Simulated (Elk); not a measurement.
Worked example: self-consistent single point of SnTe (Fm-3m, 2 atoms in the cell) in Elk.

Level of theory: PBE, spin-orbit coupling in second variation, all-electron FP-LAPW, Elk's shipped species files, APW+lo basis with extra local orbitals run with Elk 10.2.4.

```
CELL_PARAMETERS angstrom
      0.00000     3.12401     3.12401
      3.12401     0.00000     3.12401
      3.12401     3.12401     0.00000
ATOMIC_POSITIONS crystal
  Sn 0.00000 0.00000 0.00000
  Te 0.50000 0.50000 0.50000
```

Reference input (self-consistent single point, DFT, PBE, all-electron FP-LAPW, Elk's shipped species files, APW+lo basis with extra local orbitals): xctype = 20; rgkmax = 8; stype = 0; swidth = 0.00499791 Ha; ngridk = 6 6 6; gmaxvr = 14 1/bohr; nxlo = 2; lorbcnd = true; lmaxi = 3. This run's input differs from it in these lines:

```diff
@@ -5,2 +5,5 @@
   20
+
+spinorb
+  .true.
 
@@ -20,2 +23,5 @@
   3
+
+nempty
+  10
```

Log, with long lists cut:

```
│ Self-consistent loop started │
│ Loop number : 1 │
 total energy                :     -12985.9209913
 total moment                :   0.5372097994E-23  0.1267998879E-22  0.1304886815E-23
│ Loop number : 2 │
 total energy                :     -12985.8623731
 total moment                :   0.3854034011E-22 -0.3797769185E-22  0.1773539554E-22
RMS change in Kohn-Sham potential (target) :   0.6991358353E-01 (  0.1000000000E-05)
Absolute change in total energy (target)   :   0.5861819391E-01 (  0.1000000000E-03)
│ Loop number : 3 │
 total energy                :     -12985.1476550
   [... lines left out ...]
 total energy                :     -12976.2131731
 total moment                :  -0.9321887524E-23 -0.3414284689E-22 -0.3269667502E-23
RMS change in Kohn-Sham potential (target) :   0.1546445382E-06 (  0.1000000000E-05)
Absolute change in total energy (target)   :   0.2857302788E-03 (  0.1000000000E-03)
│ Loop number : 14 │
 total energy                :     -12976.2131775
 total moment                :  -0.1493836125E-22 -0.1036968593E-21 -0.1255606097E-22
RMS change in Kohn-Sham potential (target) :   0.2905442804E-07 (  0.1000000000E-05)
Absolute change in total energy (target)   :   0.6703386134E-04 (  0.1000000000E-03)
Convergence targets achieved

│ Loop number : 15 │

Energies :
 Fermi                       :     0.240736557248
 xc effective B-field        :    -0.116532646471E-08
 external B-field            :      0.00000000000
 total energy                :     -12976.2131771
 (external B-field energy excluded from total)

Density of states at Fermi energy :    2.064637043
 (states/Hartree/unit cell)

Estimated indirect band gap :   0.1251785197E-01
 from k-point      4 to k-point      4
Estimated direct band gap   :   0.1251785197E-01
 at k-point      4

Charges :
 core                        :    66.00000000
 valence                     :    36.00000000
 interstitial                :    4.022113023
 muffin-tins (core leakage)
  species :    1 (Sn)
   atom    1                 :    48.01104998     (  0.6674827982E-04)
  species :    2 (Te)
   [... lines left out ...]
 muffin-tins
  species :    1 (Sn)
   atom    1                 :   0.1127273053E-22 -0.2129304769E-23 -0.6672645302E-23
  species :    2 (Te)
   atom    1                 :  -0.7014164826E-22 -0.6291699542E-22  0.2444583018E-22
 total in muffin-tins        :  -0.5886891773E-22 -0.6504630019E-22  0.1777318488E-22
 total moment                :  -0.6123089452E-22 -0.1482692401E-21  0.4200399483E-22

│ Self-consistent loop stopped │
```

The run converged in 15 iterations. The count includes the last loop, which Elk runs after its targets are met. With spin-orbit coupling a gap of 0.34 eV is found on the 6 × 6 × 6 mesh. It is the direct gap at the L point. The band edges of rock-salt SnTe lie slightly off L, between the points of so coarse a mesh, so the true gap at this level is smaller.

The starting cell comes from a database of computed structures (which also holds hypothetical and non-ambient phases and stackings), without a prior relaxation at this level. Its lattice was rescaled by a random factor within 2.5 % of one. Values depend on the basis (sphere radii, cutoffs, local orbitals), which need not be converged.

These are the values that this program gave, and no reference: the basis lacks p1/2 orbitals, which heavy p elements need under spin-orbit coupling.
